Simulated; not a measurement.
A run: SrCl2 with a change (uniaxial strain ε_zz = −0.50 %); PBE, no spin-orbit coupling.

Input:

Input:
```yaml
crystal:
  lattice:
    - [0, 3.5205014328, 3.5028989256]
    - [3.5205014328, 0, 3.5028989256]
    - [3.5205014328, 3.5205014328, 0]
  atoms:
    - { symbol: Sr, position: [0, 0, 0] }
    - { symbol: Cl, position: [0.25, 0.25, 0.25] }
    - { symbol: Cl, position: [0.75, 0.75, 0.75] }
basis: { ecutwfc: 420, ecutrho_ratio: 4, xc_grid: 2, fft_grid_basis: typed }
kpoints: { mp_grid: { grid: [8, 8, 8] } }
hamiltonian:
  xc: pbe
  dispersion: none
  pseudopotentials: { kind: paw }
scf: { occupations: { method: fermi_dirac, width: 0.05 }, convergence: { dr2_threshold: 0.0000000003 } }
relax: { f_tol: 0.005, max_steps: 50 }
output: { forces: true, stress: true }
checkpoint: { write: state.ck, write_every: 1000 }
```

Output (explanatory and most iteration lines left out):

```
Relaxation: its limit of steps is 50 (relax.max_steps)
Pseudopotential: Sr, paw, valence charge 10
Pseudopotential: Cl, paw, valence charge 7
Crystal: 3 atoms, lattice volume = 86.829 Å³
Basis set: ecut = 420 eV, 1687 PW (Γ), exchange–correlation on 72×72×72 points (8 copies of the dense FFT grid, shifted against one another)
Bands: 16, of which v1, the nominal top of the filled ones, is band 12 counted from 1 (11 counted from 0)
Symmetry: 16 space group operations
Space group: I4/mmm (ITA 139), of the structure as read, at distance tolerance 4.4e-5 Å
k-points: 59 of 512
Functional: x = pbe(κ = 0.804, μ = 0.2195149727645171), c = pbe(β = 0.06672455060314922)
SCF iter   1: F=—  HF=-5710.730379 eV  |F-HF|=—  |Δ(HF+E_count)|=         —  Δρ=3.65e-4  dr2=8.19e-5  ethr=1.77e-3  ⟨swp⟩=9.5  Hψ=6913  notcnv=0
SCF iter   2: F=—  HF=-5710.731472 eV  |F-HF|=—  |Δ(HF+E_count)|=   1.09e-3  Δρ=2.00e-4  dr2=2.06e-5  ethr=3.41e-7  ⟨swp⟩=3.4  Hψ=2838  notcnv=0
SCF 1 converged in 7 iterations: F = -5710.731528 eV  dr2 = 2.31e-10
relax step   1: F+E_penalty+E_count = -5710.73152781 eV  Δ(F+E_penalty+E_count) = +0.000e0 eV  max|allowed force component| = 5.782e-19 eV/Å  Δτ_max = 0.0000 Å  (7 SCF iters, accepted)
SCF converged after 7 iterations
Free energy (F): -5710.731528 eV
Internal energy: -5710.731528 eV  (E = F + TS)
E sigma→0 (E₀):  -5710.731528 eV
Fermi energy:    5.582416 eV
--- Forces (eV/Å), atoms counted from 1 ---
  atom   1  Sr     0.00000000     0.00000000    -0.00000000
  atom   2  Cl     0.00000000     0.00000000     0.00000000
  atom   3  Cl     0.00000000     0.00000000     0.00000000
--- Stress (GPa, compression-positive) ---
        0.089728       0.000000       0.000000
        0.000000       0.089728       0.000000
        0.000000       0.000000       0.340897
  P = ⅓ Tr σ = 0.1735 GPa (1.735 kbar)
--- Relaxed structure (1 steps of the walk, 1 accepted, 0 SCFs on fresh bases) ---
  atoms:
    - { symbol: Sr, position: [0.0, 0.0, 0.0] }
    - { symbol: Cl, position: [0.24999999999999997, 0.24999999999999997, 0.25] }
    - { symbol: Cl, position: [0.7499999999999999, 0.7499999999999999, 0.7500000000000003] }
```

No phonon test of stability was made. The cell was made from SrCl2 in the fluorite structure (space group Fm-3m, No. 225) by this change: uniaxial strain ε_zz = −0.50 %.
